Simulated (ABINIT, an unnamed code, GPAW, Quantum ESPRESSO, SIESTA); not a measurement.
## Code comparison for TiPbO3 (P4mm, 5 atoms in the cell)

Self-consistent single point.

```
TiPbO3
1.0
    3.81981     0.00000     0.00000
    0.00000     3.81981     0.00000
    0.00000     0.00000     4.21989
Ti Pb O
1 1 3
Direct
  0.50000   0.50000   0.58251
  0.00000   0.00000   0.12359
  0.00000   0.50000   0.49416
  0.50000   0.00000   0.49416
  0.50000   0.50000   0.99578
```

All programs got the same cell, k-point mesh and kind of occupations (some realise fixed ones as a very narrow smearing) (in the unnamed code's words: kpoints.mp_grid.grid = 7 7 6; scf.occupations.method = fixed); potentials, basis and cutoffs are each program's usual ones.

```csv
code,model,pressure (GPa),largest force (eV/Å),gap on the mesh (eV),k-points,cutoff
Quantum ESPRESSO,"PBE, PseudoDojo standard norm-conserving (PBE) pseudopotentials",11.85,0.603,1.898,40,85 Ry
SIESTA,"GGA PBE, numerical atomic orbitals DZP, PseudoDojo PBE standard norm-conserving potentials (rewritten from UPF to PSML)",11.60,0.772,1.728,151,grid 400 Ry
ABINIT,"PBE, PAW (JTH v2.0 PBE PAW)",12.12,0.723,1.877,40,30 Ha
unnamed code,"PBE, PAW files",12.02,0.625,1.885,40,default
GPAW,"PBE, GPAW PAW datasets PBE (gpaw-data 1.0.1)",–,0.806,1.857,40,950 eV
```

Size of the force on each atom (eV/Å):

```csv
code,Ti1,Pb2,O3,O4,O5
Quantum ESPRESSO,0.245,0.434,0.038,0.038,0.603
SIESTA,0.172,0.517,0.046,0.046,0.772
ABINIT,0.333,0.435,0.022,0.022,0.723
unnamed code,0.242,0.432,0.024,0.024,0.625
GPAW,0.366,0.358,0.040,0.040,0.806
```

A dash marks a value that a program does not give, or that is left out as unsure.

Gaps are read on the mesh. Another mesh or the band path gives a smaller gap, so these values are not converged in the mesh.

The spread over the programs that give each value: pressure within 0.52 GPa; largest force within 0.203 eV/Å; gap on the mesh within 0.170 eV.

The starting cell comes from a database of computed structures (which also holds hypothetical and non-ambient phases and stackings), without a prior relaxation at this level. Its lattice was rescaled by a random factor within 2.5 % of one. On the unnamed code's run: Spin-orbit coupling is off. In the base run, with a pressure of about 12 GPa the cell is away from its equilibrium volume at this level. Another mesh or the band path of this cell gives a smaller gap, so this value is not converged in the mesh.

### Question
Why do the programs differ, and what cannot be compared?

### Answer
Differences of this kind can come from the potentials, where these differ, and from what each basis and cutoff leave unconverged. The zero of total energies and Fermi levels follows the potentials and each program's conventions, so they are not compared here. SIESTA uses small atom-centred bases, whose incompleteness enters pressures, forces and empty levels differently from a plane-wave cutoff. The unnamed code's pressure is given at a fixed set of plane waves, as the other plane-wave codes print theirs; with its correction for the finite basis it is 12.37 GPa (the shift of 0.35 GPa shows how far the cutoff is from converged). The pressure of GPAW is left out: its cutoff lies under the one at which its stress was checked. The programs reduce the same mesh by symmetry to different extents, which changes the work and not the result.

Left out of this page: CP2K and FLEUR (unsound by tests on forces, stress, charge or solver warnings).

The unnamed code is a first-principles code.

Keys are those of the unnamed code.
